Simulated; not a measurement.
How far to go with the k-point mesh: Au (Fm-3m, 1 atom in the cell)

```yaml
crystal:
  lattice:
    - [0.00000, 2.03388, 2.03388]
    - [2.03388, 0.00000, 2.03388]
    - [2.03388, 2.03388, 0.00000]
  atoms:
    - { symbol: Au, position: [0.00000, 0.00000, 0.00000] }
```

Method of the run: PBEsol, PAW files made with PBE (plane waves).

Base settings: basis.ecutwfc = 420 eV; kpoints.mp_grid.grid = 14 14 14; hamiltonian.xc = pbesol; hamiltonian.pseudopotentials = {kind: paw} (the program's default PAW files); scf.occupations.method = fermi_dirac; scf.occupations.width = 0.1 eV.

The second cell is the first with its lattice scaled by 0.98.

Only quantities that move along the ladder and can be compared are tabulated.

The count of work is k-points × plane waves × bands × iterations; it is no time. 

The starting cell has typed, rounded lattice constants, without a prior relaxation at this level. Its lattice was rescaled by up to half a per cent. The program's pressure includes its estimate of the finite-basis (Pulay) stress.

Steps (kpoints.mp_grid.grid): 2 2 2; 3 3 3; 4 4 4; 5 5 5; 6 6 6; 7 7 7; 8 8 8; 9 9 9; 10 10 10; 11 11 11; 12 12 12; 13 13 13; 14 14 14; 15 15 15; 16 16 16; 18 18 18; 20 20 20; 22 22 22; 24 24 24; 27 27 27; 30 30 30; 33 33 33; 37 37 37; 41 41 41; 46 46 46.

Q: What is the coarsest kpoints.mp_grid.grid that holds the free energy within 0.5 meV/atom of the last step, with all finer ones?

A: 16 16 16, at 0.059 of the last step's count of work; the step before is off by 0.82 meV/atom.

Q: What is the coarsest kpoints.mp_grid.grid that holds the energy of the compressed cell less the first within 1 meV/atom of the last step, with all finer ones?

A: 14 14 14, at 0.042 of the last step's count of work; the step before is off by 1.4 meV/atom.

Q: What is the coarsest kpoints.mp_grid.grid that holds the pressure within 0.5 GPa of the last step, with all finer ones?

A: 9 9 9, at 0.014 of the last step's count of work; the step before is off by 0.96 GPa.

| kpoints.mp_grid.grid | free energy less the last step's (meV/atom) | energy of the compressed cell less the first (meV/atom) | pressure (GPa) | count of work / last |
|---|---|---|---|---|
| 2 2 2 | 3432.74 | 364.36 | 50.26 | 0.0016 |
| 3 3 3 | -423.75 | 12.57 | -3.87 | 0.0016 |
| 4 4 4 | 209.58 | 68.95 | 4.75 | 0.0033 |
| 5 5 5 | -112.77 | 43.49 | 0.91 | 0.0041 |
| 6 6 6 | 67.16 | 61.42 | 3.46 | 0.0065 |
| 7 7 7 | -50.28 | 48.89 | 1.69 | 0.0081 |
| 8 8 8 | 36.09 | 57.54 | 2.95 | 0.012 |
| 9 9 9 | -20.96 | 50.37 | 1.89 | 0.014 |
| 10 10 10 | 18.46 | 53.28 | 2.39 | 0.019 |
| 11 11 11 | -7.03 | 50.27 | 1.88 | 0.023 |
| 12 12 12 | 7.13 | 51.48 | 2.06 | 0.029 |
| 13 13 13 | -2.78 | 49.61 | 1.78 | 0.034 |
| 14 14 14 | 1.89 | 51.50 | 2.03 | 0.042 |
| 15 15 15 | -0.82 | 50.43 | 1.91 | 0.049 |
| 16 16 16 | 0.11 | 51.66 | 2.06 | 0.059 |
| 18 18 18 | -0.28 | 51.58 | 2.07 | 0.079 |
| 20 20 20 | -0.31 | 51.27 | 2.04 | 0.10 |
| 22 22 22 | -0.35 | 51.07 | 2.01 | 0.13 |
| 24 24 24 | -0.38 | 51.10 | 2.00 | 0.17 |
| 27 27 27 | 0.29 | 51.04 | 2.00 | 0.23 |
| 30 30 30 | -0.18 | 51.04 | 2.00 | 0.31 |
| 33 33 33 | 0.08 | 51.05 | 2.00 | 0.39 |
| 37 37 37 | 0.02 | 51.07 | 2.00 | 0.54 |
| 41 41 41 | -0.01 | 51.06 | 2.00 | 0.72 |
| 46 46 46 | 0.00 | 51.04 | 2.00 | 1.0 |

The energy difference between the two cells stays within 1 meV/atom of the last step's from 14 14 14 on, the total only from 15 15 15 on: much of the error is common to both cells and cancels.

Keys are those of the program.
